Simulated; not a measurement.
# Response to strain in YN

Start from YN in the rock salt structure (space group Fm-3m, No. 225; a = 4.9058 Å). Axes: x, y, z lie along the cube axes.

Strains are applied to the cell and any free atomic positions relax; under biaxial strain the out-of-plane vector relaxes too.

Method: PBE (plane waves to 420 eV, PAW, no spin-orbit coupling).

| change | shortest interatomic distance | band gap | smallest direct gap |
|---|---|---|---|
| base | 245.3 pm | 0.21 eV | 0.61 eV |
| biaxial strain −3.07 %, plane normal [001], relaxed out of plane | 237.8 pm | zero | – |
| biaxial strain −1.87 %, plane normal [001], relaxed out of plane | 240.7 pm | 0.10 eV | 0.47 eV |
| biaxial strain −0.18 %, plane normal [001], relaxed out of plane | 244.9 pm | 0.20 eV | 0.60 eV |
| tensor shear ε_xy = −1.65 % | 245.3 pm | 0.13 eV | 0.51 eV |

Whether these cells are dynamically stable was not tested. All final runs are without spin polarisation. Gaps under 0.05 eV, about the width of the smearing, are given as zero. A zero or small gap of YN can be the functional's error rather than a property of the material.

The program is a quantum-chemistry and plane-wave code.
